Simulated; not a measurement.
System: SiS2 (I-42d, No. 122, 6 atoms in the cell; start mp-7583; a measured phase of this formula has another space group). Method: G0W0@PBEsol+SOC (plane waves, hard PAW, contour deformation, complete-basis limit, spin–orbit shift from PBEsol).

Numerical settings: largest k mesh 6×6×6 (not extrapolated in the mesh).

Cell (relaxed with PBEsol):

Space group I-42d (No. 122); a = 5.5099 Å, b = 5.5099 Å, c = 8.5878 Å, α = 90.00°, β = 90.00°, γ = 90.00°

```json
[
 {"atom": "Si", "site": "4a", "symmetry": "-4..", "x": "0.0000", "y": "0.0000", "z": "0.0000"},
 {"atom": "S", "site": "8d", "symmetry": ".2.", "x": "0.2500", "y": "0.2753", "z": "0.3750"}
]
```
(The calculation used a cell of 6 atoms; values per cell refer to that cell.)

Question: What does this level give for the band gap?

Answer: 
- band gap: 4.35 eV

Note: spin–orbit coupling enters as the shift of the gap found with a semilocal functional.

The computed numbers hold no vibrational or temperature effects.

Cost on a shared machine: very roughly 13 core-hours.

A start named mp-… is a Materials Project structure, which need not be a measured phase.

The program is an electronic-structure code.
